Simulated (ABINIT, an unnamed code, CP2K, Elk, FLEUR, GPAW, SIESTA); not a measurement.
**Li2O (Fm-3m, 3 atoms in the cell) computed with different codes at matched settings**

Self-consistent single point.

```xyz
3
Lattice="0.0000 2.2808 2.2808 2.2808 0.0000 2.2808 2.2808 2.2808 0.0000" Properties=species:S:1:pos:R:3 pbc="T T T"
Li     3.4212     3.4212     3.4212
Li     1.1404     1.1404     1.1404
O      0.0000     0.0000     0.0000
```

Shared settings, as the unnamed code writes them: kpoints.mp_grid.grid = 6 6 6; scf.occupations.method = fermi_dirac; scf.occupations.width = 0.02 eV. Potentials and cutoffs stand in the table.

| code | model | gap on the mesh (eV) | cutoff |
|---|---|---|---|
| unnamed code | PBEsol, PAW files made with PBE | 4.900 | default |
| SIESTA | GGA PBEsol, numerical atomic orbitals TZP, PseudoDojo PBEsol standard norm-conserving potentials (rewritten from UPF to PSML) | 5.027 | grid 300 Ry |
| Elk | PBEsol, all-electron FP-LAPW, Elk's shipped species files, APW+lo basis with extra local orbitals | 4.857 | rgkmax 7.5 |
| GPAW | PBEsol, GPAW PAW datasets PBEsol (made by gpaw-setup) | 4.894 | 900 eV |
| FLEUR | PBEsol, all-electron FLAPW (FLEUR), scalar-relativistic valence | 4.926 | Kmax 4.6 1/bohr |
| ABINIT | PBEsol, norm-conserving pseudopotentials (PseudoDojo nc-sr-04 PBEsol standard) | 4.922 | 1143 eV |
| CP2K | PBEsol, GPW, DZVP-MOLOPT-SR-GTH basis, GTH-PBE potentials (GTH_POTENTIALS) | 5.134 | grid 450 Ry |

Gaps are read on the mesh.

The spread over the programs that give each value: gap on the mesh within 0.277 eV.

SIESTA and CP2K use small atom-centred bases, whose incompleteness enters pressures, forces and empty levels differently from a plane-wave cutoff. Elk and FLEUR treat all electrons, but the usual bases taken here (sphere radii, linearisation, local orbitals, empty states) were not tested for convergence, so the values are no reference for the others. In the gap, SIESTA (by 0.127) and CP2K (by 0.234) lie more than 0.12 eV from the median of the plane-wave programs.

The starting cell comes from a database of computed structures (which also holds hypothetical and non-ambient phases and stackings), without a prior relaxation at this level. Its lattice was rescaled by a random factor within 2.5 % of one.

Keys are those of the unnamed code.
